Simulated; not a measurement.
```xyz
28
Lattice="4.0776 0.0000 0.0000 0.0000 5.7506 0.0000 0.0000 0.0000 27.6909" Properties=species:S:1:pos:R:3 pbc="T T T"
Ge     0.0000    -0.0529     0.0434
Ge     2.0388     1.4042     0.0098
Ge     2.0388     2.7615     2.0885
Ge     0.0000     4.2092     2.0656
Ge     0.0000    -0.0997     4.1112
Ge     2.0388     1.3433     4.1286
Ge     2.0388     2.7755     6.1611
Ge     0.0000     4.2186     6.1611
Ge     0.0000    -0.0997     8.2109
Ge     2.0388     1.3433     8.1935
Ge     2.0388     2.7615    10.2336
Ge     0.0000     4.2092    10.2565
Ge     0.0000    -0.0529    12.2787
Ge     2.0388     1.4042    12.3124
Ga     2.0388     2.9606    14.2590
P      0.0000     4.3596    14.2724
Ga     0.0000     0.1231    16.1732
P      2.0388     1.5150    16.1876
Ga     2.0388     2.9807    18.0981
P      0.0000     4.3834    18.0833
Ga     0.0000     0.1038    20.0065
P      2.0388     1.5079    20.0065
Ga     2.0388     2.9807    21.9150
P      0.0000     4.3834    21.9297
Ga     0.0000     0.1231    23.8399
P      2.0388     1.5150    23.8254
Ga     2.0388     2.9606    25.7541
P      0.0000     4.3596    25.7407
```

Levels used, each named beside its values: PBE (plane waves to 420 eV, PAW); HSE06 (plane waves to 420 eV, PAW); HSE06 with spin-orbit coupling (plane waves to 420 eV, PAW). Geometries and values that name no level are of the first. Values not marked SOC have no spin–orbit coupling; PBE gaps are too small against experiment. Its k-point mesh 8×6×1, Fermi–Dirac width 0.01 eV. HSE06 ran on meshes of its own (4×3×1, 5×4×5, 4×3×4, 4×3×5); its edges and gaps are taken over the mesh and over extra points off it, mostly where PBE has its edges.

Problem. This cell holds two materials in layers. Name them, and give its gap and band alignment.

Solution. A (110) superlattice of 7 layers of Ge and 7 of GaP (both in the zinc blende type), in-plane lattice that of Ge; the cell holds Ge14Ga7P7; the substrate's cell, relaxed on its own mesh, departs from cubic by 0.3 %. Offsets are the edge of GaP less that of Ge.
- strain of bulk GaP held on this lattice, in plane and along the normal: +4.73 and +4.44 %, then -1.78 %
- PBE gap of the superlattice over the mesh and listed points off it: under 0.05 eV
- HSE06 gap of the superlattice over the mesh and listed points off it: 0.61 eV
- HSE06+SOC gap of the superlattice over the mesh and listed points off it: 0.57 eV
- valence offset with the HSE06 line-up: -0.80 eV
- conduction offset with the HSE06 line-up: +0.43 eV
- valence offset (HSE06+SOC): -0.89 eV
- conduction offset (HSE06+SOC): +0.42 eV
- alignment (HSE06+SOC): type I (straddling)
